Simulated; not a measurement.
A structure of Ir-slab on Ru-slab (a run towards one local minimum of the spacing) (facing atoms over hollows or bridges; layers strained to one cell) off equilibrium:

```xyz
8
Lattice="2.6675 0.0000 0.0000 -1.3338 2.3101 0.0000 0.0000 0.0000 33.3060" Properties=species:S:1:pos:R:3 pbc="T T T"
Ru     0.0000     1.5401     9.0000
Ru     1.3338     0.7701    11.1350
Ru     0.0000     1.5401    13.2700
Ru     1.3338     0.7701    15.4050
Ir     0.0000     0.0000    17.6550
Ir     1.3338     0.7701    19.8720
Ir     0.0000     1.5401    22.0891
Ir     0.0000     0.0000    24.3061
```

Method: PBE+D3(BJ) (plane waves to 420 eV, PAW). Spin–orbit coupling is left out; the runs are not spin-polarised. Its k-point mesh 18×18×1, Fermi–Dirac width 0.05 eV. A dipole correction is on.

Question: What forces act on the atoms (eV/Å, in the order given)?

Answer: 
```csv
atom,Fx,Fy,Fz
Ru1,0.000,0.000,0.438
Ru2,0.000,0.000,-0.422
Ru3,0.000,0.000,-0.141
Ru4,0.000,0.000,0.263
Ir5,0.000,0.000,-0.529
Ir6,0.000,0.000,0.300
Ir7,0.000,0.000,0.139
Ir8,0.000,0.000,-0.047
```
